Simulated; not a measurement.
## How far PBE and PBEsol part for BaF2

Take BaF2 in the fluorite structure (space group Fm-3m, No. 225; a = 6.2464 Å) as the base.

(Cell as relaxed with PBE.)

Levels (PAW): PBE (420 eV, spin-orbit coupling left out); PBEsol (420 eV, scalar-relativistic without spin-orbit coupling).

Each level relaxes its own structure.

| quantity | PBE | PBEsol |
|---|---|---|
| volume per atom | 20.31 Å³ | [?] |
| lattice parameter a | 6.246 Å | [?] |
| band gap | 6.73 eV | [?] |
| gap character | indirect, a point along ⟨110⟩, about 0.6 Å⁻¹ from Γ → Γ | [?] |
| electron mass | 0.49 mₑ | [?] |

**Question.** Predict the PBEsol column.

**Answer.** 
- volume per atom, PBEsol: 19.27 Å³
- lattice parameter a, PBEsol: 6.137 Å
- band gap, PBEsol: 6.83 eV
- gap character, PBEsol: indirect, a point along ⟨110⟩ (on K–Γ, 36 % of the way from K) → Γ
- electron mass, PBEsol: 0.48 mₑ

PBE's volume per atom lies 1.04 Å³ above PBEsol's (5.4 %); PBE's lattice parameter a lies 0.109 Å above PBEsol's (1.8 %); PBE's band gap lies 0.10 eV below PBEsol's; they agree on the gap character: indirect, from a point along ⟨110⟩ to Γ. Neither level is exact; PBEsol is the comparison here, not a measurement.

Effective masses come from finite differences of ±0.01 Å⁻¹. Stability against distortions was not tested.
